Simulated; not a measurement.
## MgS: band gap against strain

MgS (rock salt, Fm-3m, 17.879 Å³/atom and stress up to 0.01 GPa in the relaxed cell, cube axes along x, y and z) under an engineering shear γ in the xy plane. PBE in a plane-wave DFT program (PAW, default set), 420 eV, 11×11×11 Γ-centred mesh, Fermi-Dirac smearing 0.05 eV; ions are relaxed, or left where forces stay under 0.02 eV/Å, within the symmetry of each cell. Gaps are the smallest over the k-mesh and a band path, without spin-orbit coupling; in all rows the valence edge lies at Γ and the conduction edge at about 1.2 Å⁻¹ from Γ.

Here s stands for strain and Eg for gap.

| strain (%) | gap (eV) |
|---|---|
| 0.00 | 2.76 |
| 0.58 | 2.73 |
| 1.14 | 2.70 |
| 1.72 | 2.67 |
| 4.00 | ? |

Using a straight line, estimate the missing Eg at s = 4.00 from the other rows, showing the fit.

Means: s 0.86000, Eg 2.715. About the means, the sum of products is -0.085800 and the sum of squares of s is 1.6360; the slope is their ratio. Least squares gives Eg = 2.760 - 0.0524·s. Residuals (row less fit): 0.000, 0.000, 0.000, 0.000; standard error 0.000 (degrees of freedom: 2). Over these rows the gap moves by -5.24 ± 0.03 eV per unit strain. At the withheld row, Eg = 2.760 - 0.0524 × 4.00 = 2.550 eV. The calculation gives 2.51 eV, 0.040 eV below the prediction (16.0 % of the range of Eg in the table). The row lies outside the fitted rows, so this is an extrapolation. The scatter of the fitted rows lies at the last printed digit.

A polynomial of degree 2 through the 7 other runs of the series gives 2.51 there, so most of the miss is curvature that the fit leaves out. Rows are the converged runs of the series near zero and its far end, less any whose ions stayed unrelaxed beside relaxed ones; series whose fitted rows scatter by over a few per cent of the range, as at a crossing or softening among them, aren't shown in this form. Most that stay on the fit to the last digits aren't either.
